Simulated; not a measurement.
A periodic cell of ZrC (rock salt) whose third vector is tilted, so that it holds one planar fault; atoms relaxed along the normal.

```yaml
crystal:
  lattice:
    - [3.32965, 0.00000, 0.00000]
    - [-1.66482, 2.88356, 0.00000]
    - [2.77471, 0.00000, 16.31188]
  atoms:
    - { symbol: Zr, position: [0.20574, 0.00000, 0.95311] }
    - { symbol: C, position: [0.82459, 0.00000, 0.21049] }
    - { symbol: Zr, position: [0.22725, 0.66667, 0.12730] }
    - { symbol: C, position: [0.02018, 0.66667, 0.37579] }
    - { symbol: Zr, position: [0.42217, 0.33333, 0.29340] }
    - { symbol: C, position: [0.62724, 0.33333, 0.04731] }
    - { symbol: Zr, position: [0.61770, 0.00000, 0.45876] }
    - { symbol: C, position: [0.41074, 0.00000, 0.70712] }
    - { symbol: Zr, position: [0.81359, 0.66667, 0.62370] }
    - { symbol: C, position: [0.60556, 0.66667, 0.87333] }
    - { symbol: Zr, position: [0.00968, 0.33333, 0.78838] }
    - { symbol: C, position: [0.21558, 0.33333, 0.54131] }
```

k-points: Γ-centred 14×14×3 mesh; occupations: Fermi-Dirac, 0.10 eV; spin polarisation not allowed. No spin-orbit coupling.

**Question.** By how much is the crystal slipped, and what fault energy does PBE run with an electronic-structure code give against the unslipped cell?

**Answer.** On the {111} plane the upper crystal moved by 10/12 of 1/2<110>, a shift of (2.77, 0.00) Å; the fault energy is 1100 mJ/m² at the held height of the stack.
